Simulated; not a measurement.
PbS, response to strain

Consider PbS in the rock salt structure (space group Fm-3m, No. 225; a = 5.9747 Å).

Strains are applied to the cell and any free atomic positions relax.

The values are results of DFT with r2SCAN, PAW potentials and a 500 eV plane-wave cutoff, no spin-orbit coupling, not measurements.

```json
[
 {"case": "base", "electron mass": "0.19 mₑ along k, 0.17 mₑ across (at L)", "band gap": "0.69 eV", "volume per atom": "26.66 Å³", "pressure": "-0.01 GPa"},
 {"case": "isotropic strain −3.00 %", "electron mass": "0.096 mₑ along k, 0.16 mₑ across (at L)", "band gap": "0.31 eV", "volume per atom": "24.33 Å³", "pressure": "6.41 GPa"},
 {"case": "isotropic strain −2.50 %", "electron mass": "0.11 mₑ along k, 0.16 mₑ across (at L)", "band gap": "0.38 eV", "volume per atom": "24.71 Å³", "pressure": "5.16 GPa"},
 {"case": "isotropic strain −2.00 %", "electron mass": "0.13 mₑ along k, 0.16 mₑ across (at L)", "band gap": "0.45 eV", "volume per atom": "25.09 Å³", "pressure": "3.98 GPa"},
 {"case": "isotropic strain −1.50 %", "electron mass": "0.15 mₑ along k, 0.16 mₑ across (at L)", "band gap": "0.51 eV", "volume per atom": "25.48 Å³", "pressure": "2.88 GPa"},
 {"case": "isotropic strain −1.00 %", "electron mass": "0.16 mₑ (at L)", "band gap": "0.58 eV", "volume per atom": "25.87 Å³", "pressure": "1.85 GPa"},
 {"case": "isotropic strain −0.50 %", "electron mass": "–", "band gap": "0.64 eV", "volume per atom": "26.26 Å³", "pressure": "0.89 GPa"}
]
```

Spin-orbit coupling, missing from the scalar runs, can matter with Pb. Masses are band curvatures over ±0.01 Å⁻¹ around the edge. Along k means along the line from Γ to the band edge. Whether these cells are dynamically stable was not tested.
